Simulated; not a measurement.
The reference is a 16-atom supercell of GaSe in the beta-GaS type structure (space group P6_3/mmc, No. 194; layered, stacked along the Cartesian z axis) at its relaxed geometry.

```yaml
crystal:
  lattice:
    - [5.65415, -3.26442, 0.00000]
    - [1.88472, 3.26442, 0.00000]
    - [0.00000, 0.00000, 15.96417]
  atoms:
    - { symbol: Ga, position: [0.83333, 0.50000, 0.17347] }
    - { symbol: Ga, position: [0.33333, 0.00000, 0.17347] }
    - { symbol: Ga, position: [0.16667, 0.50000, 0.67347] }
    - { symbol: Ga, position: [0.66667, 0.00000, 0.67347] }
    - { symbol: Ga, position: [0.16667, 0.50000, 0.82653] }
    - { symbol: Ga, position: [0.66667, 0.00000, 0.82653] }
    - { symbol: Ga, position: [0.83333, 0.50000, 0.32653] }
    - { symbol: Ga, position: [0.33333, 0.00000, 0.32653] }
    - { symbol: Se, position: [0.83333, 0.50000, 0.59965] }
    - { symbol: Se, position: [0.33333, 0.00000, 0.59965] }
    - { symbol: Se, position: [0.16667, 0.50000, 0.09965] }
    - { symbol: Se, position: [0.66667, 0.00000, 0.09965] }
    - { symbol: Se, position: [0.16667, 0.50000, 0.40035] }
    - { symbol: Se, position: [0.66667, 0.00000, 0.40035] }
    - { symbol: Se, position: [0.83333, 0.50000, 0.90035] }
    - { symbol: Se, position: [0.33333, 0.00000, 0.90035] }
```

All numbers come from Kohn–Sham DFT with the PBE-D3(BJ) functional, run with PAW and 420 eV plane waves, without spin-orbit coupling, earlier PAW set.

For the base:

```
Property    Value
--------  -------
Pressure  0.0 GPa
```

Perturbation: one Se atom is replaced by O, atoms relaxed at fixed cell, starting from a slightly rattled geometry.

Tabulated Pauling electronegativity and covalent radius: Se 2.55, 1.20 Å; O 3.44, 0.66 Å.

Question: How does this affect the largest displacement of a host atom from its site in the perfect cell, pressure and shift of the substituted atom off its lattice site?

Answer: The largest displacement of a host atom from its site in the perfect cell is 0.29 Å; the pressure goes from zero to -1.7 GPa; the shift of the substituted atom off its lattice site is 0.62 Å.

In so small a cell the defect repeats every few ångströms: this is an ordered compound, not a dilute defect. Seeded moments were not kept for O on a Se site. The defect cell is spin-polarised and ends with 0.0 μB.
